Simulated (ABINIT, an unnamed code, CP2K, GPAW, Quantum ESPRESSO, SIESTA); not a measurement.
**One structure in several programs: InSb (F-43m, 2 atoms in the cell)**

Self-consistent single point.

```
CELL_PARAMETERS angstrom
      0.00000     3.34679     3.34679
      3.34679     0.00000     3.34679
      3.34679     3.34679     0.00000
ATOMIC_POSITIONS crystal
  In 0.00000 0.00000 0.00000
  Sb 0.25000 0.25000 0.25000
```

All programs got the same cell, k-point mesh and kind of occupations (in the unnamed code's words: kpoints.mp_grid.grid = 9 9 9; scf.occupations.method = fermi_dirac; scf.occupations.width = 0.1 eV); potentials, basis and cutoffs are each program's usual ones.

```csv
code,model,pressure (GPa),k-points,cutoff
CP2K,"PBE, GPW, DZVP-MOLOPT-SR-GTH basis, GTH-PBE potentials (GTH_POTENTIALS)",-0.62,365,grid 500 Ry
SIESTA,"GGA PBE, numerical atomic orbitals DZP, PseudoDojo PBE standard norm-conserving potentials (rewritten from UPF to PSML)",-0.72,365,grid 350 Ry
ABINIT,"PBE, PAW (JTH v2.0 PBE PAW)",-1.26,35,544 eV
Quantum ESPRESSO,"PBE, GBRV 1.5 ultrasoft (PBE) pseudopotentials",-1.30,35,40 Ry
unnamed code,"PBE, default PAW files",-0.92,35,420 eV
GPAW,"PBE, GPAW PAW datasets PBE (gpaw-data 1.0.1)",-1.19,35,600 eV
```

No clean gap comes from CP2K, SIESTA, ABINIT, Quantum ESPRESSO, the unnamed code and GPAW: levels at the Fermi energy touch, overlap or are partly filled at this smearing.

The spread over the programs that give each value: pressure within 0.68 GPa.

The starting cell comes from a database of computed structures (which also holds hypothetical and non-ambient phases and stackings), without a prior relaxation at this level. Its lattice was rescaled by a random factor within 2.5 % of one. On the unnamed code's run: Spin-orbit coupling is off. The run gives no clean gap (levels at the Fermi energy touch, overlap or are partly filled at this smearing), which alone does not show that the compound is a metal.

Task: Why do the programs differ, and what cannot be compared?

Result: Differences of this kind can come from the potentials, where these differ, and from what each basis and cutoff leave unconverged. The valence holds different numbers of electrons (CP2K 18, SIESTA 28, ABINIT 28, Quantum ESPRESSO 28, the unnamed code 28, GPAW 28). The zero of total energies and Fermi levels follows the potentials and each program's conventions, so they are not compared here. CP2K and SIESTA use small atom-centred bases, whose incompleteness enters pressures, forces and empty levels differently from a plane-wave cutoff. The unnamed code's pressure is given at a fixed set of plane waves, as the other plane-wave codes print theirs. The programs reduce the same mesh by symmetry to different extents, which changes the work and not the result.

Left out of this page: Elk and FLEUR (not drawn, or without a comparable value).

Keys are those of the unnamed code.
